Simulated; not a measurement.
A 48-atom cell of Ti vacancy + C interstitial in hcp Ti, charge 0, off equilibrium (a step of a relaxation). All values below come from PBE, PAW (plane waves to 420 eV). 4×4×4 shifted k-points, no spin polarisation. The relaxation began with Ti on host sites and C off centre in the vacancy, which leaves the cell without symmetry (P1). Other starts of this defect can end lower.

```
48
Lattice="8.816 0.000 0.000 0.000 10.180 0.000 0.000 0.000 9.303" Properties=species:S:1:pos:R:3 pbc="T T T"
Ti    -0.065     3.350     3.564
Ti     1.418     0.807     3.561
Ti     1.537     4.164     1.139
Ti    -0.006     1.683     5.885
Ti     0.036     3.361     8.108
Ti     1.473     0.885     8.110
Ti     1.452     4.229     5.826
Ti    -0.005     6.771     1.162
Ti    -0.012     8.439     3.521
Ti     1.458     5.923     3.494
Ti     1.340     9.336     1.154
Ti    -0.016     6.773     5.812
Ti    -0.013     8.475     8.112
Ti     1.469     5.920     8.127
Ti     1.473     9.324     5.841
Ti     2.917     1.801     1.136
Ti     2.906     3.387     3.474
Ti     4.441     0.848     3.472
Ti     4.466     4.269     1.134
Ti     2.942     1.687     5.822
Ti     3.011     3.447     8.056
Ti     4.427     0.861     8.124
Ti     4.415     4.259     5.805
Ti     2.922     6.822     1.157
Ti     2.920     8.489     3.466
Ti     4.393     5.954     3.502
Ti     4.395     9.349     1.147
Ti     2.925     6.806     5.815
Ti     2.906     8.507     8.159
Ti     4.403     5.990     8.140
Ti     4.395     9.323     5.793
Ti     5.901     1.761     1.147
Ti     5.833     3.421     3.531
Ti     7.413     0.879     3.442
Ti     7.304     4.126     1.159
Ti     5.913     1.681     5.795
Ti     5.905     3.382     8.109
Ti     7.333     0.830     8.146
Ti     7.354     4.244     5.845
Ti     5.887     6.779     1.158
Ti     5.893     8.505     3.471
Ti     7.320     5.904     3.476
Ti     7.394     9.277     1.147
Ti     5.890     6.796     5.813
Ti     5.887     8.497     8.139
Ti     7.339     5.891     8.166
Ti     7.345     9.362     5.794
C      1.185     2.375     2.191
```

Question: Which atoms (counted from 1) feel the largest forces, and how much energy is released by the end of this relaxation?

Answer: 
```tsv
atom	Fx	Fy	Fz	size (eV/Å)
C48	0.56	0.31	0.36	0.74
Ti2	0.16	0.23	-0.36	0.46
Ti35	0.33	0.31	0.06	0.46
Ti21	-0.31	-0.20	0.26	0.45
Ti16	-0.01	-0.43	0.12	0.45
Ti1	0.25	0.04	-0.35	0.43
```
Relaxation lowers the energy by 0.28 eV.
